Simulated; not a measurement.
The parent structure is AlN in the wurtzite structure (space group P6_3mc, No. 186; a = 3.114 Å, c = 4.983 Å). Axes: x lies along a and z along c of the hexagonal cell.

Level of theory: PBEsol (PAW; 420 eV plane waves; spin-orbit coupling left out).

Strains are applied to the cell and any free atomic positions relax.

One change was made to it. Results:

The valence-band top at Γ (three highest levels, from the VBM) changes from 0.00, -0.22, -0.22 eV to 0.00, -0.25, -0.28 eV; the band gap shrinks by 0.035 eV, from 4.09 eV to 4.06 eV; the energy grows by 2.6 meV/atom.

Problem. Which change produced these results?
A. tensor shear ε_xz = +0.67 %
B. tensor shear ε_xz = +1.33 %
C. tensor shear ε_xz = +1.67 %

Solution. B, tensor shear ε_xz = +1.33 %. For comparison, the valence-band top at Γ in the other runs: tensor shear ε_xz = +1.67 % gives 0.00, -0.27, -0.31 eV; tensor shear ε_xz = +0.67 % gives 0.00, -0.23, -0.24 eV.

No phonon test of stability was made.
